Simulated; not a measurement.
Consider the energy of the reaction as written. Reaction: 9 cell B + 14 Ta (bcc) + 7 N2 (gas) → cell A. The sign is products less reactants.

Cell A: a stack of composition Ta14Al36N14 built on Al (fcc, Fm-3m) (111), with 36 atoms on that crystal's sites, 64 atoms, hexagonal cell of 8.57 Å (63.6 Å²), symmetry P1 within 0.02 Å, 12.9 Å thick under 17 Å of vacuum, in-plane vectors held at the crystal's, which may strain the added film; planes from bottom to top: Al9 × 3 | Al | Al8 | Ta7 | N7 | Ta7 | N7, its two faces unlike (dipole correction applied); spin state with PBE: run without spin, k-point mesh 5×5×1.
```
CELL_PARAMETERS angstrom
      8.57134     0.00000     0.00000
     -4.28567     7.42300     0.00000
      0.00000     0.00000    29.63128
ATOMIC_POSITIONS crystal
  Al 0.66569 0.99950 0.27602
  Al 0.44072 0.88920 0.35591
  Al 0.21498 0.78272 0.43283
  Al 0.67255 0.97170 0.51755
  Al 0.66263 0.33121 0.27659
  Al 0.44008 0.21800 0.35720
  Al 0.21996 0.11217 0.43943
  Al 0.66115 0.32651 0.52033
  Al 0.32882 0.99781 0.27587
  Al 0.10208 0.88653 0.35569
  Al 0.88647 0.77348 0.43944
  Al 0.35934 0.00270 0.51858
  Al 0.66272 0.66452 0.27614
  Al 0.44212 0.55256 0.35607
  Al 0.21068 0.43285 0.43280
  Al 0.63538 0.62967 0.51764
  Al 0.32801 0.32840 0.27606
  Al 0.10719 0.21535 0.35587
  Al 0.88156 0.10728 0.43918
  Al 0.29319 0.32568 0.51698
  Al 0.99615 0.99824 0.27404
  Al 0.77888 0.89212 0.35573
  Al 0.56208 0.77974 0.43269
  Al 0.99718 0.99554 0.51911
  Al 0.32899 0.66466 0.27661
  Al 0.10364 0.55183 0.35599
  Al 0.88182 0.43980 0.43700
  Al 0.33142 0.66678 0.49938
  Al 0.99576 0.33116 0.27625
  Al 0.77489 0.22148 0.35746
  Al 0.55152 0.11141 0.43726
  Al 0.99332 0.36173 0.51808
  Al 0.99418 0.66559 0.27582
  Al 0.77204 0.55360 0.35723
  Al 0.55326 0.44189 0.43692
  Al 0.02304 0.69657 0.51738
  N  0.85136 0.27500 0.63605
  N  0.60819 0.08416 0.70845
  Ta 0.60196 0.09011 0.59497
  Ta 0.37019 0.89321 0.67655
  N  0.70240 0.56627 0.63581
  N  0.46461 0.37116 0.70947
  Ta 0.47963 0.37500 0.59440
  Ta 0.22340 0.16758 0.68013
  N  0.41410 0.13709 0.63627
  N  0.17745 0.93802 0.70835
  Ta 0.16875 0.93287 0.59588
  Ta 0.93650 0.75218 0.67716
  N  0.54956 0.83618 0.63477
  N  0.32083 0.65387 0.70979
  Ta 0.31753 0.65159 0.59083
  Ta 0.08074 0.46943 0.68320
  N  0.28201 0.43005 0.63455
  N  0.03942 0.23108 0.70936
  Ta 0.04663 0.22754 0.59452
  Ta 0.80651 0.04223 0.68089
  N  0.98840 0.99383 0.63713
  N  0.74712 0.79993 0.70871
  Ta 0.75026 0.81297 0.59534
  Ta 0.50840 0.60682 0.68333
  N  0.13347 0.69200 0.63521
  N  0.88980 0.51043 0.70912
  Ta 0.89177 0.50601 0.59472
  Ta 0.64990 0.31690 0.68280
```

Cell B: a slab of Al (fcc, Fm-3m) cut along (111), 4 atoms, hexagonal cell of 2.86 Å (7.1 Å²), symmetry P-3m1 within 0.02 Å, 7.0 Å thick under 16 Å of vacuum, in-plane vectors held at the crystal's; planes from bottom to top: Al × 4; all atoms within 0.5 Å of the crystal's sites, in a cell too small to show a reconstruction; spin state with PBE: run without spin, k-point mesh 18×18×1.
```
CELL_PARAMETERS angstrom
      2.85711     0.00000     0.00000
      1.42856     2.47433     0.00000
      0.00000     0.00000    22.99847
ATOMIC_POSITIONS crystal
  Al 0.33333 0.33333 0.34782
  Al 0.66667 0.66667 0.44992
  Al 0.00000 0.00000 0.55008
  Al 0.33333 0.33333 0.65218
```

Reference: Ta (bcc, Im-3m), 1 atom in the cell, k-point mesh 26×26×26 on the run's own vectors. Conventional cell: a = 3.321 Å, b = 3.321 Å, c = 3.321 Å, α = 90.00°, β = 90.00°, γ = 90.00°.

Reference: an isolated N2 molecule (singlet) in a box of 11 × 11 × 13 Å.

Plane-wave PAW calculations with the program, its PAW set soft_1, cutoff 420 eV, 500 eV for r2SCAN. The structures are at rest with PBE, within the held lattices; other levels are single points on them. Neutral cells; Fermi-Dirac smearing of at most 0.10 eV in the solids, energies taken to zero width. The lattices are those relaxed with PBE or held as stated, so at other levels the solids can be strained, which adds to the spread. Larger cells are relaxed from a start prepared with the learned potential CHGNet, on a coarser mesh till forces fall under 0.03 eV/Å, which some starts already meet. A dispersion term (D3(BJ), or D4 for r2SCAN) was computed beside these levels and is taken off wherever the name lacks it. Space groups of crystals are read within 0.01 Å. No zero-point or thermal terms. The structures are the rest points that the relaxations reached, not proven lowest. Spin-orbit coupling is left out. No correction for cell size. The cells' k-point meshes differ in density, so the last digit is unsettled.

Give the value at the level r2SCAN.

-26.58 eV, for 9 cell B + 14 Ta (bcc) + 7 N2 (gas) → cell A.

List the value at the remaining levels and say how far they part.


```
Method  value (eV)  less r2SCAN
------  ----------  -----------
PBE         -22.65         3.93
```

The levels shown span 3.93 eV, from r2SCAN (-26.58) to PBE (-22.65).
